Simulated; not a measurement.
Input for (CdSe)2/(MgSe)2 wurtzite (10-10) superlattice on CdSe (MgSe held in this type, which need not be the stable form):

Input:
```yaml
crystal:
  lattice:
    - [4.383208503, 0.0, 0.0]
    - [0.0, 7.154441573, 0.0]
    - [0.0, 0.0, 14.715819816]
  atoms:
    - { symbol: Cd, position: [0.0, 0.0, 0.0] }
    - { symbol: Se, position: [0.0, 0.376, 0.0] }
    - { symbol: Cd, position: [0.5, 0.5, 0.0859728] }
    - { symbol: Se, position: [0.5, 0.876, 0.0859728] }
    - { symbol: Cd, position: [0.5, 0.0, 0.2579185] }
    - { symbol: Se, position: [0.5, 0.376, 0.2579185] }
    - { symbol: Cd, position: [0.0, 0.5, 0.3438913] }
    - { symbol: Se, position: [0.0, 0.876, 0.3438913] }
    - { symbol: Mg, position: [0.0, 0.0, 0.5105581] }
    - { symbol: Se, position: [0.0, 0.376, 0.5105581] }
    - { symbol: Mg, position: [0.5, 0.5, 0.5912518] }
    - { symbol: Se, position: [0.5, 0.876, 0.5912518] }
    - { symbol: Mg, position: [0.5, 0.0, 0.7526395] }
    - { symbol: Se, position: [0.5, 0.376, 0.7526395] }
    - { symbol: Mg, position: [0.0, 0.5, 0.8333332] }
    - { symbol: Se, position: [0.0, 0.876, 0.8333332] }
basis:
  ecutwfc: 420
  ecutrho_ratio: 4
  xc_grid: 2
kpoints:
  mp_grid: { grid: [6, 4, 2] }
hamiltonian:
  xc: pbe
  dispersion: none
  pseudopotentials: { kind: paw }
scf:
  n_extra_bands: 19
  occupations: { method: fermi_dirac, width: 0.01 }
output:
  forces: true
  stress: true
  eigenstates:
    kpoints:
      - [0, 0, 0]
      - [0, 0, 0.5]
      - [0.5, 0.5, 0]
      - [0.5, 0, 0]
      - [0, 0.5, 0]
    e_range: [-4.0, 6.0]
    localisation: true
relax:
  f_tol: 0.02
  max_steps: 60
  cell: { fix: [a, b, angles], stress_tol: 0.08 }
```

These are PBE (plane waves to 420 eV, PAW) values and carry that method's errors. Scalar-relativistic, without spin–orbit coupling. Its k-point mesh 6×4×2, Fermi–Dirac width 0.01 eV.

Task: Write the closing report of this run, without the band table and long remarks, to eight decimals at most.

Result: 
```
SCF converged after 5 iterations
Free energy (F): -84480.668652 eV
Harris-Foulkes:  -84480.668652 eV  (|F-HF|=1.02e-10)
Internal energy: -84480.668652 eV  (E = F + TS)
E sigma→0 (E₀):  -84480.668652 eV
Fermi energy:    5.995357 eV
--- Per-component energies (eV) ---
  E_band       = -6840.107969
  E_kinetic    = 3269.559564
  E_local      = -46121.517516  (includes V_loc(G=0)·N_el)
  E_nonlocal   = -4252.809899
  E_hartree    = 21303.822021
  E_xc         = -1656.008598
  E_vxc        = -1820.551040  (∫ρ·V_xc dr)
  E_paw        = -32794.176380  (= ΣΔE_a)
  E_vpaw       = -522.428031  (= ΣTr[D̂ρ^β])
  E_aug_tail   = -0.004813  (compensation charges beyond the density's cutoff)
  E_ewald      = -24229.533030
  E_smearing   = 0.000000  (= −TS)
  E_closure    = 0.000000  (closes the sum)
  Σ components = -84480.668652   (vs F -84480.668652, Δ=0.00e0)
--- Forces (eV/Å), atoms counted from 1 ---
  atom   1  Cd     0.00000000     0.00082012     0.00392126
  atom   2  Se     0.00000000    -0.00272836    -0.00020253
  atom   3  Cd     0.00000000    -0.00094386     0.00079416
  atom   4  Se     0.00000000     0.00178227    -0.00076241
  atom   5  Cd     0.00000000    -0.00094386    -0.00079416
  atom   6  Se     0.00000000     0.00178227     0.00076241
  atom   7  Cd     0.00000000     0.00082012    -0.00392126
  atom   8  Se     0.00000000    -0.00272836     0.00020253
  atom   9  Mg    0.00000000    -0.00066086     0.00074567
  atom  10  Se     0.00000000     0.00098282     0.00193774
  atom  11  Mg     0.00000000     0.00045575    -0.00257854
  atom  12  Se     0.00000000     0.00028726     0.00004082
  atom  13  Mg     0.00000000     0.00045575     0.00257854
  atom  14  Se     0.00000000     0.00028726    -0.00004082
  atom  15  Mg    0.00000000    -0.00066086    -0.00074567
  atom  16  Se     0.00000000     0.00098282    -0.00193774
  max |Σ_I F_I| component: 9.72e-6 eV/Å
--- Stress (GPa, compression-positive) ---
       -0.899857       0.000000      0.000000
        0.000000      -1.346321      0.000000
       0.000000      0.000000       0.009641
  P = ⅓ Tr σ = -0.7455 GPa (-7.455 kbar)
--- Relaxed structure (4 steps of the walk, 4 accepted, 1 SCFs on fresh bases) ---
  F+E_penalty+E_count = -84480.66865152 eV   max|allowed force component| = 3.921e-3 eV/Å   (the final SCF, on the basis selected at the relaxed cell)
  cell:  # Å, volume = 460.8337 Å³
    - [4.38320850, 0.0, 0.0]
    - [0.0, 7.15444157, 0.0]
    - [0.0, 0.0, 14.69522781]
  atoms:
    - { symbol: Cd, position: [0.0, 0.00190038, -0.00104008] }
    - { symbol: Se, position: [0.0, 0.37893094, -0.00030121] }
    - { symbol: Cd, position: [0.5, 0.50233540, 0.08615689] }
    - { symbol: Se, position: [0.5, 0.87866610, 0.08562364] }
    - { symbol: Cd, position: [0.5, 0.00233540, 0.25773441] }
    - { symbol: Se, position: [0.5, 0.37866610, 0.25826766] }
    - { symbol: Cd, position: [0.0, 0.50190038, 0.34493138] }
    - { symbol: Se, position: [0.0, 0.87893094, 0.34419251] }
    - { symbol: Mg, position: [0.0, 0.00074090, 0.51062541] }
    - { symbol: Se, position: [0.0, 0.36990598, 0.51634531] }
    - { symbol: Mg, position: [0.5, 0.50073137, 0.59152581] }
    - { symbol: Se, position: [0.5, 0.87078894, 0.58658116] }
    - { symbol: Mg, position: [0.5, 0.00073137, 0.75236549] }
    - { symbol: Se, position: [0.5, 0.37078894, 0.75731014] }
    - { symbol: Mg, position: [0.0, 0.50074090, 0.83326589] }
    - { symbol: Se, position: [0.0, 0.86990598, 0.82754599] }
```

Cost: about 4 core-minutes (a rough figure).
